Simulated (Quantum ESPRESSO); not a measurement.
Input and output of a zone-centre phonon calculation for HfO₂ (P4_2/nmc, 6 atoms in the cell) (Quantum ESPRESSO).

Computed with LDA (PZ), GBRV 1.5 ultrasoft (LDA) pseudopotentials (plane waves; Quantum ESPRESSO).

```yaml
crystal:
  lattice:
    - [3.60677, 0.00000, 0.00000]
    - [0.00000, 3.60677, 0.00000]
    - [0.00000, 0.00000, 5.24271]
  atoms:
    - { symbol: Hf, position: [0.50000, 0.50000, 0.50000] }
    - { symbol: Hf, position: [0.00000, 0.00000, 0.00000] }
    - { symbol: O, position: [0.00000, 0.50000, 0.69721] }
    - { symbol: O, position: [0.00000, 0.50000, 0.19721] }
    - { symbol: O, position: [0.50000, 0.00000, 0.80279] }
    - { symbol: O, position: [0.50000, 0.00000, 0.30279] }
```

Reference input (self-consistent single point, DFT, LDA (PZ), plane waves, GBRV 1.5 ultrasoft (LDA) pseudopotentials): ecutwfc = 40 Ry; ecutrho = 320 Ry; occupations = fixed; potentials = {Hf: hf_lda_v1.uspp.F.UPF, O: o_lda_v1.2.uspp.F.UPF}; K_POINTS = automatic 9 9 6 0 0 0; nbnd = 28; conv_thr = 1e-09 Ry; mixing_beta = 0.3. This run's input differs from it in these lines:

```diff
@@ -11,4 +11,4 @@
  ntyp = 2
- ecutwfc = 40
- ecutrho = 320
+ ecutwfc = 28
+ ecutrho = 224
  occupations = 'fixed'
```

Step 2 (ph.x):

```fortran
phonons at the zone centre
&inputph
 outdir = './work'
 tr2_ph = 1.0d-14
 fildyn = 'dyn.G'
 epsil = .true.
/
0.0 0.0 0.0
```

Step 3 (dynmat.x):

```fortran
&input
 fildyn = 'dyn.G'
 asr = 'crystal'
/
```

Output, abridged:

Output of step 1:

```
     Self-consistent Calculation

     iteration #  1     ecut=    28.00 Ry     beta= 0.30

     negative rho (up, down):  2.193E-01 0.000E+00

     total energy              =    -447.38768782 Ry
     estimated scf accuracy    <       2.02099390 Ry

     iteration #  2     ecut=    28.00 Ry     beta= 0.30

     negative rho (up, down):  2.141E-01 0.000E+00

     total energy              =    -447.13412573 Ry
     estimated scf accuracy    <       0.59897271 Ry

     iteration #  3     ecut=    28.00 Ry     beta= 0.30

     negative rho (up, down):  2.145E-01 0.000E+00

     total energy              =    -447.20627810 Ry
     estimated scf accuracy    <       0.05696904 Ry

   [... 7 blocks of this kind left out ...]

     iteration # 11     ecut=    28.00 Ry     beta= 0.30

     negative rho (up, down):  2.149E-01 0.000E+00

     total energy              =    -447.22100410 Ry
     estimated scf accuracy    <       0.00000003 Ry

     iteration # 12     ecut=    28.00 Ry     beta= 0.30

     negative rho (up, down):  2.149E-01 0.000E+00
     End of self-consistent calculation

     highest occupied, lowest unoccupied level (ev):    10.6431   15.0547

!    total energy              =    -447.22100411 Ry
     estimated scf accuracy    <          9.8E-10 Ry

     convergence has been achieved in  12 iterations

     negative rho (up, down):  2.149E-01 0.000E+00

     Forces acting on atoms (cartesian axes, Ry/au):

     atom    1 type  1   force =     0.00000000    0.00000000    0.00000000
     atom    2 type  1   force =     0.00000000    0.00000000    0.00000000
     atom    3 type  2   force =     0.00000000    0.00000000   -0.00708868
     atom    4 type  2   force =     0.00000000    0.00000000   -0.00708868
     atom    5 type  2   force =     0.00000000    0.00000000    0.00708868
     atom    6 type  2   force =     0.00000000    0.00000000    0.00708868

     Total force =     0.014177     Total SCF correction =     0.000000

     negative rho (up, down):  2.149E-01 0.000E+00
          total   stress  (Ry/bohr**3)                   (kbar)     P=     -317.32
  -0.00217036   0.00000000   0.00000000         -319.27        0.00        0.00
   0.00000000  -0.00217036   0.00000000            0.00     -319.27        0.00
   0.00000000   0.00000000  -0.00213064            0.00        0.00     -313.43

   JOB DONE.
```

Output of step 2:

```
     Reading xml data from directory:

     ./work/pwscf.save/

     G-vector sticks info
     --------------------
     sticks:   dense  smooth     PW     G-vecs:    dense   smooth      PW
     Sum         829     421    137                26107     9213    1659

     negative rho (up, down):  2.149E-01 0.000E+00
     Reading collected, re-writing distributed wavefunctions in ./work/

     Number and degeneracy of irreps per q-point
       N         xq(1)         xq(2)         xq(3)   N irreps
       1   0.000000000   0.000000000   0.000000000      12
        1   1   1   2   2   2   1   1   1   2   2   2

     Calculation of q =    0.0000000   0.0000000   0.0000000

     phonons at the zone centre

     bravais-lattice index     =            0
   [... lines left out ...]

     Representation     5      2 modes -  To be done

     Representation     6      2 modes -  To be done

     Representation     7      1 modes -  To be done

     Representation     8      1 modes -  To be done

     Representation     9      1 modes -  To be done

     Representation    10      2 modes -  To be done

     Representation    11      2 modes -  To be done

     Representation    12      2 modes -  To be done

     Alpha used in Ewald sum =   2.0000

     negative rho (up, down):  2.149E-01 0.000E+00
     Electric Fields Calculation

      iter #   1   av.it.:   8.1
      thresh= 1.000E-02 alpha_mix =  0.700 |ddv_scf|^2 =  7.111E-08

      iter #   2   av.it.:  14.9
      thresh= 2.667E-05 alpha_mix =  0.700 |ddv_scf|^2 =  9.322E-08

   [... 4 blocks of this kind left out ...]

      iter #   7   av.it.:  14.6
      thresh= 1.174E-08 alpha_mix =  0.700 |ddv_scf|^2 =  1.324E-16

     End of electric fields calculation
          Dielectric constant in cartesian axis

          (       5.282129593       0.000000000       0.000000000 )
          (       0.000000000       5.282129593       0.000000000 )
          (       0.000000000       0.000000000       4.759578453 )

          Effective charges (d Force / dE) in cartesian axis without acoustic sum rule applied (asr)

           atom    1  Hf    Mean Z*:        5.26372
      Ex  (        5.50715        0.00000        0.00000 )
      Ey  (        0.00000        5.50715        0.00000 )
      Ez  (        0.00000        0.00000        4.77686 )
           atom    2  Hf    Mean Z*:        5.26372
      Ex  (        5.50715        0.00000        0.00000 )
      Ey  (        0.00000        5.50715        0.00000 )
      Ez  (        0.00000        0.00000        4.77686 )
           atom    3  O     Mean Z*:       -2.51855
   [... lines left out ...]
     freq (   8-   8) =        204.7  [cm-1]   --> B_1g X_2  M_2   R
     freq (   9-   9) =        280.0  [cm-1]   --> A_1g X_1  M_1   R
     freq (  10-  10) =        283.6  [cm-1]   --> A_2u X_4' M_4'  I
     freq (  11-  12) =        410.5  [cm-1]   --> E_g  X_5  M_5   R
     freq (  13-  14) =        414.8  [cm-1]   --> E_u  X_5' M_5'  I
     freq (  15-  15) =        555.2  [cm-1]   --> B_1g X_2  M_2   R
     freq (  16-  16) =        612.3  [cm-1]   --> B_2u X_3' M_3'
     freq (  17-  18) =        618.3  [cm-1]   --> E_g  X_5  M_5   R
   JOB DONE.
```

Output of step 3:

```
     diagonalizing the dynamical matrix ...

 q =      0.00000000     0.00000000     0.00000000
 **************************************************************************
     freq (    1) =      -0.000000 [THz] =      -0.000012 [cm-1]
 (  0.385276   0.000000    -0.134510   0.000000     0.011651   0.000000   )
 (  0.385276   0.000000    -0.134510   0.000000     0.011651   0.000000   )
 (  0.385276   0.000000    -0.134510   0.000000     0.011651   0.000000   )
 (  0.385276   0.000000    -0.134510   0.000000     0.011651   0.000000   )
 (  0.385276   0.000000    -0.134510   0.000000     0.011651   0.000000   )
 (  0.385276   0.000000    -0.134510   0.000000     0.011651   0.000000   )
     freq (    2) =      -0.000000 [THz] =      -0.000002 [cm-1]
   [... lines left out ...]
 ( -0.019447   0.000000     0.000385   0.000000     0.000000   0.000000   )
 ( -0.706174   0.000000     0.000540   0.000000    -0.000000   0.000000   )
 (  0.027290   0.000000    -0.013978   0.000000    -0.000000   0.000000   )
 (  0.706174   0.000000    -0.000540   0.000000     0.000000   0.000000   )
 ( -0.027290   0.000000     0.013978   0.000000    -0.000000   0.000000   )
 **************************************************************************
```

The run converged in 12 iterations. 

Summary of the result:
- Free energy E − TS = -6084.7517 eV
- Top of the valence band (on the code's own zero) = 10.64 eV
- Gap on the k-point mesh = 4.41 eV
- Pressure = -31.73 GPa
- Largest force (vector length) = 0.182 eV/Å
- Zone-centre frequencies (cm⁻¹; negative means imaginary) = 0, 0, 0, 33, 33, 81, 81, 205, 280, 284, 411, 411, 415, 415, 555, 612, 618, 618
- ε∞ at this k-point mesh, which may be far from converged in small-gap cells (xx, yy, zz) = 5.28, 5.28, 4.76
- Born charges at this mesh (mean of the diagonal, e) = Hf 5.19, Hf 5.19, O -2.59, O -2.59, O -2.59, O -2.59

The starting cell comes from a database of computed structures (which also holds hypothetical and non-ambient phases and stackings), without a prior relaxation at this level. Its lattice was rescaled by a random factor within 2.5 % of one. Spin-orbit coupling is off. The pressure of about -32 GPa is not converged with the cutoff: the reference input at 40 Ry gives about -16 GPa for the same cell, so about half of it comes from the low cutoff of 28 Ry (Pulay stress). The rest shows that the cell is stretched beyond its equilibrium volume. The frequencies listed for the zone centre hold no LO-TO term.
